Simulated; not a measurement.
**CaS: response to strain**

Consider CaS in the rock salt structure (space group Fm-3m, No. 225).

```
CaS
1.0
    0.00000     2.85601     2.85601
    2.85601     0.00000     2.85601
    2.85601     2.85601     0.00000
Ca S
1 1
Direct
  0.00000   0.00000   0.00000
  0.50000   0.50000   0.50000
```

Cartesian axes are those of the cell as printed.

Strains are applied to the cell and any free atomic positions relax.

Method: DFT with PBE, PAW potentials and a 420 eV plane-wave cutoff, spin-orbit coupling left out.

Candidates:
(a) uniaxial strain ε_zz = −1.00 %
(b) uniaxial strain ε_zz = +2.50 %
(c) uniaxial strain ε_zz = +3.00 %
(d) uniaxial strain ε_zz = +2.00 %
(e) uniaxial strain ε_zz = −2.50 %

Notes on the quantities. energy relative to the base: free energy F.

### Question
Order them by energy relative to the base, lowest first.

### Answer
(a) uniaxial strain ε_zz = −1.00 % (+0.9 meV/atom), (d) uniaxial strain ε_zz = +2.00 % (+3.3 meV/atom), (b) uniaxial strain ε_zz = +2.50 % (+5.1 meV/atom), (e) uniaxial strain ε_zz = −2.50 % (+6.2 meV/atom), (c) uniaxial strain ε_zz = +3.00 % (+7.1 meV/atom)

Stability against distortions was not tested.
